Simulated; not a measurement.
MgO (Fm-3m), PBEsol, rigid bands: band gap 4.62 eV, N_c = 5.12e18 cm⁻³ and N_v = 2.92e20 cm⁻³ at 300 K, conductivity masses of 0.351 mₑ (electrons) and 2.30 mₑ (holes). Take k_BT = 0.02585 eV.

Find the intrinsic carrier density and the intrinsic Fermi level.

n_i = √(N_c N_v) exp(−E_g/2k_BT) = 3.87e19 × exp(−4.62/(2 × 0.02585)) = 6.0e-20 cm⁻³. The level lies (k_BT/2) ln(N_v/N_c) = 52 meV from mid-gap (positive towards the conduction band). Each 0.1 eV added to the gap lowers n_i by a factor of 6.9.

What thermal injection velocity √(2k_BT/πm) limits a ballistic channel?

9.08e6 cm/s for electrons and 3.55e6 cm/s for holes, a ratio of √(m_h/m_e) = 2.56, for dilute carriers.

A film of it is 5 nm thick. Estimate the confinement energies in an infinite well.

ħ²π²/(2m t²) = 0.376 eV·nm²/(m/mₑ × t²) gives 42.9 meV for electrons and 6.54 meV for holes, so the gap would widen to about 4.67 eV. Finite barriers and nonparabolic bands lower this, and with several valleys or bands the heaviest mass along the normal sets the lowest level, not this average.

Rigid, parabolic bands with the computed gap. PBEsol puts this gap far below the measured one, so the true intrinsic density of MgO is lower by many orders of magnitude; masses take one relaxation time for all states. Spin-orbit coupling is left out.
